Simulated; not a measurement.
Start of a relaxation of (BeTe)4/(ZnSe)5 zinc blende (111) superlattice on Ge:

```yaml
crystal:
  lattice:
    - [4.07496, 0.00000, 0.00000]
    - [-2.03748, 3.52902, 0.00000]
    - [0.00000, 0.00000, 29.42612]
  atoms:
    - { symbol: Be, position: [0.00000, 0.00000, 0.00000] }
    - { symbol: Te, position: [0.00000, 0.00000, 0.08222] }
    - { symbol: Be, position: [0.33333, 0.66667, 0.10963] }
    - { symbol: Te, position: [0.33333, 0.66667, 0.19185] }
    - { symbol: Be, position: [0.66667, 0.33333, 0.21926] }
    - { symbol: Te, position: [0.66667, 0.33333, 0.30148] }
    - { symbol: Be, position: [0.00000, 0.00000, 0.32889] }
    - { symbol: Te, position: [0.00000, 0.00000, 0.41111] }
    - { symbol: Zn, position: [0.33333, 0.66667, 0.43885] }
    - { symbol: Se, position: [0.33333, 0.66667, 0.52307] }
    - { symbol: Zn, position: [0.66667, 0.33333, 0.55115] }
    - { symbol: Se, position: [0.66667, 0.33333, 0.63537] }
    - { symbol: Zn, position: [0.00000, 0.00000, 0.66344] }
    - { symbol: Se, position: [0.00000, 0.00000, 0.74767] }
    - { symbol: Zn, position: [0.33333, 0.66667, 0.77574] }
    - { symbol: Se, position: [0.33333, 0.66667, 0.85996] }
    - { symbol: Zn, position: [0.66667, 0.33333, 0.88804] }
    - { symbol: Se, position: [0.66667, 0.33333, 0.97226] }
```

Method: PBE (plane waves to 420 eV, PAW). No spin–orbit coupling. Its k-point mesh 9×9×1, Fermi–Dirac width 0.01 eV.

Held fixed: cell quantities a, b, angles; free forces relaxed under 0.02 eV/Å.

What does it relax into, and how much energy is released?

The energy falls by 0.227 eV, and the end has space group P3m1, which the start had and the run cannot lower.

```yaml
crystal:
  lattice:
    - [4.07496, 0.00000, 0.00000]
    - [-2.03748, 3.52902, 0.00000]
    - [0.00000, 0.00000, 29.54785]
  atoms:
    - { symbol: Be, position: [0.00000, 0.00000, 0.99535] }
    - { symbol: Te, position: [0.00000, 0.00000, 0.07836] }
    - { symbol: Be, position: [0.33333, 0.66667, 0.10520] }
    - { symbol: Te, position: [0.33333, 0.66667, 0.18819] }
    - { symbol: Be, position: [0.66667, 0.33333, 0.21511] }
    - { symbol: Te, position: [0.66667, 0.33333, 0.29814] }
    - { symbol: Be, position: [0.00000, 0.00000, 0.32493] }
    - { symbol: Te, position: [0.00000, 0.00000, 0.40759] }
    - { symbol: Zn, position: [0.33333, 0.66667, 0.44385] }
    - { symbol: Se, position: [0.33333, 0.66667, 0.52721] }
    - { symbol: Zn, position: [0.66667, 0.33333, 0.55498] }
    - { symbol: Se, position: [0.66667, 0.33333, 0.63889] }
    - { symbol: Zn, position: [0.00000, 0.00000, 0.66667] }
    - { symbol: Se, position: [0.00000, 0.00000, 0.75056] }
    - { symbol: Zn, position: [0.33333, 0.66667, 0.77830] }
    - { symbol: Se, position: [0.33333, 0.66667, 0.86222] }
    - { symbol: Zn, position: [0.66667, 0.33333, 0.89007] }
    - { symbol: Se, position: [0.66667, 0.33333, 0.97436] }
```
